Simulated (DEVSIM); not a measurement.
Device: Pd/ZrO2/p-GaAs capacitor, at 300 K.

| layer (left to right) | material | thickness (nm) | Na (cm⁻³) |
|---|---|---|---|
| 1 | ZrO2 | 2.80 | - |
| 2 | GaAs | 660 | 9.4e17 |

Metal gate on the left, work function 5.2 eV. Fixed charge at the semiconductor interface 9.3e10 cm⁻² (in units of +e); no interface traps.

Constants are typed, rounded textbook-type inputs, not results; the design itself was drawn at random and stands for no fabricated device. Values at 300 K.

```
parameter      ZrO2    GaAs
-------------  ----  ------
gap (eV)        5.7   1.424
affinity (eV)   2.6    4.07
permittivity     25    12.9
Nc (cm⁻³)         -  4.7e17
Nv (cm⁻³)         -    9e18
```

Model (solved in DEVSIM): 1D Poisson equation in equilibrium, Boltzmann statistics, complete ionisation; no quantum confinement or tunnelling. Metal contacts follow the ideal Schottky-Mott rule: no Fermi-level pinning, no interface dipoles.

The interface trap density was swept, all else fixed.

```tsv
interface trap density (cm^-2 eV^-1)	minimum of the low-frequency capacitance (μF/cm²)	flat-band voltage (V)
0	0.258	-0.24
1e10	0.259	-0.24
1e11	0.273	-0.24
3e11	0.302	-0.24
1e12	0.405	-0.25
2e12	0.547	-0.26
```

From the first row to the last the minimum of the low-frequency capacitance goes from 0.258 to 0.547. From the first row to the last the flat-band voltage goes from -0.24 to -0.26.
